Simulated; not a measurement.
Structure of amorphous Si30N42Mg3 (periodic cell): The frame is taken from the quench, at a set temperature of 300 K (mean kinetic temperature of the stretch 325 K), run with the CHGNet potential and a short-range wall. N atoms were pushed apart under 1.9 Å during the dynamics, to hinder bonds among them. The volume is set by the preparation, not predicted. It is a model cell: composition and starting density were chosen by hand, and all elements were melted together. The stretch lasted under a few ps.

```yaml
crystal:
  lattice:
    - [9.43399, 0.00000, 0.00000]
    - [0.00000, 9.43399, 0.00000]
    - [0.00000, 0.00000, 9.43399]
  atoms:
    - { symbol: Si, position: [0.37491, 0.53582, 0.08745] }
    - { symbol: Si, position: [0.54530, 0.30590, 0.62293] }
    - { symbol: Si, position: [0.81915, 0.40477, 0.24634] }
    - { symbol: Si, position: [0.80855, 0.06913, 0.36500] }
    - { symbol: Si, position: [0.80577, 0.74101, 0.84538] }
    - { symbol: Si, position: [0.49278, 0.00854, 0.19276] }
    - { symbol: Si, position: [0.38012, 0.29200, 0.87990] }
    - { symbol: Si, position: [0.09959, 0.57300, 0.18383] }
    - { symbol: Si, position: [0.79792, 0.97776, 0.07586] }
    - { symbol: Si, position: [0.66578, 0.46370, 0.78513] }
    - { symbol: Si, position: [0.06859, 0.90184, 0.28247] }
    - { symbol: Si, position: [0.46916, 0.75023, 0.16028] }
    - { symbol: Si, position: [0.83966, 0.21715, 0.88494] }
    - { symbol: Si, position: [0.76383, 0.00584, 0.64924] }
    - { symbol: Si, position: [0.86186, 0.33738, 0.52592] }
    - { symbol: Si, position: [0.92804, 0.47799, 0.94458] }
    - { symbol: Si, position: [0.07975, 0.09293, 0.53658] }
    - { symbol: Si, position: [0.49752, 0.72174, 0.84849] }
    - { symbol: Si, position: [0.57142, 0.82603, 0.43436] }
    - { symbol: Si, position: [0.53448, 0.53096, 0.37867] }
    - { symbol: Si, position: [0.00610, 0.96509, 0.81987] }
    - { symbol: Si, position: [0.10296, 0.28468, 0.74155] }
    - { symbol: Si, position: [0.16724, 0.68737, 0.88051] }
    - { symbol: Si, position: [0.08411, 0.46668, 0.45451] }
    - { symbol: Si, position: [0.23582, 0.97955, 0.02068] }
    - { symbol: Si, position: [0.36178, 0.21574, 0.43344] }
    - { symbol: Si, position: [0.31170, 0.51335, 0.64679] }
    - { symbol: Si, position: [0.53593, 0.04694, 0.88441] }
    - { symbol: Si, position: [0.22084, 0.75946, 0.45363] }
    - { symbol: Si, position: [0.54407, 0.27598, 0.16781] }
    - { symbol: N, position: [0.89547, 0.46391, 0.40222] }
    - { symbol: N, position: [0.51141, 0.37594, 0.77974] }
    - { symbol: N, position: [0.19228, 0.59170, 0.53244] }
    - { symbol: N, position: [0.69399, 0.96428, 0.48657] }
    - { symbol: N, position: [0.58112, 0.86504, 0.25301] }
    - { symbol: N, position: [0.75754, 0.39241, 0.92932] }
    - { symbol: N, position: [0.91439, 0.05967, 0.95904] }
    - { symbol: N, position: [0.11678, 0.73134, 0.28511] }
    - { symbol: N, position: [0.18397, 0.19825, 0.43638] }
    - { symbol: N, position: [0.13764, 0.02495, 0.16447] }
    - { symbol: N, position: [0.09308, 0.09898, 0.71701] }
    - { symbol: N, position: [0.86457, 0.87384, 0.72753] }
    - { symbol: N, position: [0.36169, 0.11171, 0.90689] }
    - { symbol: N, position: [0.00517, 0.31772, 0.89422] }
    - { symbol: N, position: [0.14673, 0.87195, 0.89604] }
    - { symbol: N, position: [0.45274, 0.15399, 0.58061] }
    - { symbol: N, position: [0.02597, 0.37163, 0.60603] }
    - { symbol: N, position: [0.45142, 0.16110, 0.27802] }
    - { symbol: N, position: [0.32731, 0.64836, 0.78363] }
    - { symbol: N, position: [0.63222, 0.41198, 0.25209] }
    - { symbol: N, position: [0.69306, 0.12664, 0.78363] }
    - { symbol: N, position: [0.65531, 0.65851, 0.42203] }
    - { symbol: N, position: [0.92808, 0.52010, 0.13287] }
    - { symbol: N, position: [0.66902, 0.64173, 0.79280] }
    - { symbol: N, position: [0.37923, 0.90058, 0.10303] }
    - { symbol: N, position: [0.88158, 0.12913, 0.53764] }
    - { symbol: N, position: [0.85250, 0.21894, 0.26537] }
    - { symbol: N, position: [0.41017, 0.60385, 0.25537] }
    - { symbol: N, position: [0.14247, 0.43068, 0.28396] }
    - { symbol: N, position: [0.25725, 0.37143, 0.75814] }
    - { symbol: N, position: [0.51945, 0.88977, 0.80330] }
    - { symbol: N, position: [0.61726, 0.09442, 0.06635] }
    - { symbol: N, position: [0.39089, 0.82482, 0.48253] }
    - { symbol: N, position: [0.50495, 0.65095, 0.01296] }
    - { symbol: N, position: [0.88397, 0.93915, 0.25141] }
    - { symbol: N, position: [0.10689, 0.91542, 0.46203] }
    - { symbol: N, position: [0.70997, 0.38159, 0.61266] }
    - { symbol: N, position: [0.98006, 0.63191, 0.85323] }
    - { symbol: N, position: [0.77033, 0.81049, 0.01313] }
    - { symbol: N, position: [0.20473, 0.59001, 0.03881] }
    - { symbol: N, position: [0.41838, 0.35868, 0.06224] }
    - { symbol: N, position: [0.42950, 0.42568, 0.51123] }
    - { symbol: Mg, position: [0.08408, 0.22829, 0.22949] }
    - { symbol: Mg, position: [0.37778, 0.96089, 0.65442] }
    - { symbol: Mg, position: [0.78559, 0.72354, 0.22913] }
```

Method: PBE, scalar-relativistic without spin-orbit coupling (plane waves to 420 eV, PAW). Sampling: the zone centre alone; Fermi-Dirac width 0.02 eV; no spin polarisation.

Q: What static pressure (without the ions' kinetic part) does the frame have on this sampling and cutoff?

A: -2.40 GPa

Q: Give the forces on the atoms.

A: 
```csv
atom,Fx,Fy,Fz
Si1,0.49,-1.37,-0.27
Si2,-1.18,-1.78,-2.44
Si3,1.03,-0.57,1.29
Si4,0.71,-0.34,1.09
Si5,2.60,1.08,1.32
Si6,0.25,0.41,-0.95
Si7,-0.36,2.59,0.57
Si8,0.09,-0.01,2.20
Si9,1.26,-0.94,-0.51
Si10,1.85,-1.08,0.39
Si11,-0.53,2.02,-1.46
Si12,0.25,0.94,0.10
Si13,-0.66,0.39,0.94
Si14,-0.11,1.44,-0.07
Si15,0.53,-0.06,1.76
Si16,-0.07,0.26,0.83
Si17,-0.15,-1.97,-1.67
Si18,0.27,-1.75,-0.96
Si19,0.39,-1.41,0.10
Si20,0.19,0.43,-0.92
Si21,-0.88,0.91,0.86
Si22,-0.76,1.04,1.31
Si23,-1.06,-1.36,0.59
Si24,-1.33,-0.74,-1.67
Si25,0.71,0.19,1.21
Si26,-0.67,-0.38,1.64
Si27,0.19,0.01,1.00
Si28,2.48,0.38,0.53
Si29,-0.04,0.06,-1.06
Si30,-0.32,0.24,-1.10
N31,0.03,0.13,0.31
N32,-0.87,0.13,2.54
N33,-0.31,1.18,0.16
N34,-1.51,-0.68,-0.56
N35,0.61,-0.38,0.57
N36,0.94,-0.42,-0.66
N37,-0.52,1.08,-0.64
N38,0.37,-1.73,-0.37
N39,0.54,-0.47,0.10
N40,0.64,0.47,-0.78
N41,0.24,-0.44,0.86
N42,1.49,0.79,0.43
N43,-0.20,0.01,-0.12
N44,-0.13,-1.00,-0.69
N45,0.11,-0.09,-0.31
N46,0.20,0.88,-0.46
N47,-0.95,-0.11,-0.90
N48,0.05,0.85,0.61
N49,1.06,0.39,-1.01
N50,0.36,-0.08,0.77
N51,-0.23,-0.73,-0.30
N52,-1.04,0.58,-0.10
N53,-2.08,-0.34,-1.66
N54,-1.91,-0.34,-1.18
N55,-0.52,-0.11,-0.77
N56,0.80,0.34,-1.31
N57,-0.89,0.41,-0.47
N58,0.06,0.04,0.39
N59,1.27,0.10,0.36
N60,0.14,-0.99,0.84
N61,-0.05,0.98,-0.12
N62,-0.27,-0.36,0.52
N63,0.01,0.22,0.44
N64,-1.35,0.03,1.14
N65,-1.76,-0.16,-0.09
N66,-0.30,1.38,1.58
N67,0.11,-0.26,0.78
N68,-0.59,0.07,0.42
N69,0.36,0.00,0.09
N70,0.43,0.26,-1.68
N71,-0.92,-0.18,-2.12
N72,1.25,-0.08,-0.96
Mg73,0.34,-0.37,0.14
Mg74,-0.04,0.29,-0.49
Mg75,-0.12,0.09,0.08
```
(forces in eV/Å)
